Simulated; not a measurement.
The starting structures come from a database of crystals and need not be the phases stable at ambient conditions.

 Where the default PAW files enter, the runs use the earlier of the program's two default sets.

Evanescent states of Li9S3N (Pm-3m, not sure to be the ambient phase, 13 atoms a cell, 12.5 Å³ an atom) along the normal of (001)

All values below come from PBEsol (plane waves, PAW).

No gap correction and no spin-orbit coupling.

Energies count from the valence-band top; κ is the least over a 6×6 mesh across the current.

| E (eV) | κ (1/Å) | where |
|---|---|---|
| 0.06 | 0.095 | Γ |
| 0.18 | 0.157 | Γ |
| 0.30 | 0.195 | Γ |
| 0.42 | 0.223 | Γ |
| 0.54 | 0.244 | Γ |
| 0.66 | ___ | Γ |
| 0.78 | ___ | Γ |
| 0.90 | ___ | Γ |
| 1.02 | ___ | Γ |
| 1.14 | ___ | Γ |
| 1.26 | ___ | Γ |
| 1.38 | ___ | Γ |
| 1.50 | ___ | Γ |
| 1.62 | ___ | Γ |
| 1.74 | ___ | Γ |
| 1.86 | 0.194 | Γ |
| 1.98 | 0.171 | Γ |
| 2.10 | 0.143 | Γ |
| 2.22 | 0.107 | Γ |
| 2.34 | 0.045 | Γ |

Problem. Some entries are withheld; supply them.

Solution. 
- 0.66, κ (1/Å): 0.260
- 0.78, κ (1/Å): 0.273
- 0.90, κ (1/Å): 0.282
- 1.02, κ (1/Å): 0.289
- 1.14, κ (1/Å): 0.287
- 1.26, κ (1/Å): 0.275
- 1.38, κ (1/Å): 0.262
- 1.50, κ (1/Å): 0.248
- 1.62, κ (1/Å): 0.232
- 1.74, κ (1/Å): 0.214
